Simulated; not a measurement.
**Sn, response to strain**

The parent structure is Sn (space group I4_1/amd, No. 141; a = 5.9495 Å, c = 3.2137 Å; relaxed with 0.1 eV smearing). Axes: x, y, z lie along a, b, c of the conventional cell.

Strains are applied to the cell and any free atomic positions relax; under biaxial strain the out-of-plane vector relaxes too; under stress the whole cell relaxes.

Computed with PBE (PAW, spin-orbit coupling left out).

Notes on the quantities. energy relative to the base: free energy F; pressure: mean of the normal stresses, compression positive.

```json
[
 {"change": "base", "energy relative to the base": "0 meV/atom", "pressure": "0.0 GPa", "volume per atom": "28.44 Å³"},
 {"change": "biaxial strain −4.86 %, plane normal [001], relaxed out of plane", "energy relative to the base": "+44 meV/atom", "pressure": "3.5 GPa", "volume per atom": "___"},
 {"change": "biaxial strain −1.82 %, plane normal [001], relaxed out of plane", "energy relative to the base": "+5.6 meV/atom", "pressure": "1.1 GPa", "volume per atom": "___"},
 {"change": "biaxial strain +1.04 %, plane normal [001], relaxed out of plane", "energy relative to the base": "+1.8 meV/atom", "pressure": "-0.5 GPa", "volume per atom": "28.78 Å³"},
 {"change": "isotropic strain +1.24 %", "energy relative to the base": "+5.5 meV/atom", "pressure": "___", "volume per atom": "29.51 Å³"},
 {"change": "uniaxial strain ε_yy = −2.88 %", "energy relative to the base": "+4.3 meV/atom", "pressure": "1.5 GPa", "volume per atom": "27.62 Å³"},
 {"change": "uniaxial strain ε_yy = −0.83 %", "energy relative to the base": "+0.4 meV/atom", "pressure": "0.4 GPa", "volume per atom": "28.20 Å³"},
 {"change": "uniaxial strain ε_yy = −0.50 %", "energy relative to the base": "+0.1 meV/atom", "pressure": "0.2 GPa", "volume per atom": "28.30 Å³"},
 {"change": "uniaxial strain ε_zz = +2.94 %", "energy relative to the base": "+5.6 meV/atom", "pressure": "-1.2 GPa", "volume per atom": "29.27 Å³"},
 {"change": "uniaxial stress, 2 GPa compression along z", "energy relative to the base": "+4.0 meV/atom", "pressure": "–", "volume per atom": "28.08 Å³"}
]
```

What belongs in the blanks?


- biaxial strain −4.86 %, plane normal [001], relaxed out of plane, volume per atom: 27.00 Å³
- biaxial strain −1.82 %, plane normal [001], relaxed out of plane, volume per atom: 27.84 Å³
- isotropic strain +1.24 %, pressure: -1.6 GPa

A biaxial case was relaxed in a doubled cell and then solved in the primitive one. Stability under load was not tested beyond the relaxation.
